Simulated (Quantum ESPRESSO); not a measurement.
Input and output of a self-consistent single point for CdS (P6_3mc, 12 atoms in the cell) (Quantum ESPRESSO).

Level of theory: vdW-DF2, GBRV 1.5 ultrasoft (PBE) pseudopotentials (plane waves; Quantum ESPRESSO).

```
CdS
1.0
    4.19346     0.00000     0.00000
   -2.09673     3.63164     0.00000
    0.00000     0.00000    20.57714
Cd S
6 6
Direct
  0.00000   0.00000   0.00000
  0.00000   0.00000   0.50000
  0.66667   0.33333   0.83325
  0.33333   0.66667   0.33325
  0.66667   0.33333   0.16650
  0.33333   0.66667   0.66650
  0.00000   0.00000   0.87460
  0.00000   0.00000   0.37460
  0.66667   0.33333   0.70785
  0.33333   0.66667   0.20785
  0.66667   0.33333   0.04150
  0.33333   0.66667   0.54150
```

Reference input (self-consistent single point, DFT, PBE, plane waves, GBRV 1.5 ultrasoft (PBE) pseudopotentials): ecutwfc = 40 Ry; ecutrho = 200 Ry; occupations = smearing; smearing = cold; degauss = 0.0147 Ry; potentials = {Cd: cd_pbe_v1.uspp.F.UPF, S: s_pbe_v1.4.uspp.F.UPF}; K_POINTS = automatic 4 4 1 0 0 0; conv_thr = 1e-10 Ry; mixing_beta = 0.4. This run's input differs from it in these lines:

```diff
@@ -18,2 +18,3 @@
  degauss = 0.0147,
+ input_dft = 'vdw-df2',
 /
```

Output, abridged:

```
     Self-consistent Calculation

     iteration #  1     ecut=    40.00 Ry     beta= 0.40

---- Real-time Memory Report at c_bands before calling an iterative solver
           380 MiB given to the printing process from OS
           136 MiB allocation reported by mallinfo(arena+hblkhd)
------------------

     Threshold (ethr) on eigenvalues was too large:
     Diagonalizing with lowered threshold

---- Real-time Memory Report at c_bands before calling an iterative solver
           456 MiB given to the printing process from OS
           158 MiB allocation reported by mallinfo(arena+hblkhd)
------------------

   [... lines left out ...]

     total energy              =    -840.74527033 Ry
     estimated scf accuracy    <          3.1E-10 Ry

     iteration # 13     ecut=    40.00 Ry     beta= 0.40

---- Real-time Memory Report at c_bands before calling an iterative solver
           482 MiB given to the printing process from OS
           184 MiB allocation reported by mallinfo(arena+hblkhd)
------------------

     negative rho (up, down):  1.344E-01 0.000E+00

     -----------------------------------------------
     Non-local corr. energy    =       2.50749669 Ry
     -----------------------------------------------
     End of self-consistent calculation

     the Fermi energy is     5.5079 ev

     WARNING: integrated charge=   108.00161012, expected=   108.00000000

!    total energy              =    -840.74527021 Ry
     estimated scf accuracy    <          1.8E-11 Ry
     smearing contrib. (-TS)   =       0.00001826 Ry
     internal energy E=F+TS    =    -840.74528847 Ry

     convergence has been achieved in  13 iterations

     negative rho (up, down):  1.344E-01 0.000E+00

     -----------------------------------------------
     Non-local corr. energy    =       2.50749669 Ry
     -----------------------------------------------

     Forces acting on atoms (cartesian axes, Ry/au):

     atom    1 type  1   force =     0.00000000    0.00000000   -0.00208942
     atom    2 type  1   force =     0.00000000    0.00000000   -0.00208942
   [... lines left out ...]
     Total force =     0.006419     Total SCF correction =     0.000006
   [... lines left out ...]
     Non-local corr. energy    =       2.50749669 Ry
     -----------------------------------------------

          total   stress  (Ry/bohr**3)                   (kbar)     P=       39.02
   0.00027575   0.00000000   0.00000000           40.56        0.00        0.00
   0.00000000   0.00027575   0.00000000            0.00       40.56        0.00
   0.00000000   0.00000000   0.00024416            0.00        0.00       35.92

   JOB DONE.
```

The run converged in 13 iterations. Against the reference run the pressure goes from -0.05 to 3.90 GPa, the largest force moves little (0.059 to 0.062 eV/Å) and the gap on the mesh goes from 1.018 to 0.855 eV. The full log also holds: “WARNING: integrated charge=   108.00086686, expected=   108.00000000”. The full log also holds: “WARNING: integrated charge=   108.00168812, expected=   108.00000000”.

The starting cell was generated: these elements placed on a structure prototype, without a prior relaxation; it need not be a known phase or ordering of this composition. Its lattice was rescaled by a random factor within 2.5 % of one. With a pressure of about 4 GPa the cell is away from its equilibrium volume at this level.

Cost on one core of a shared machine: roughly 3 min.
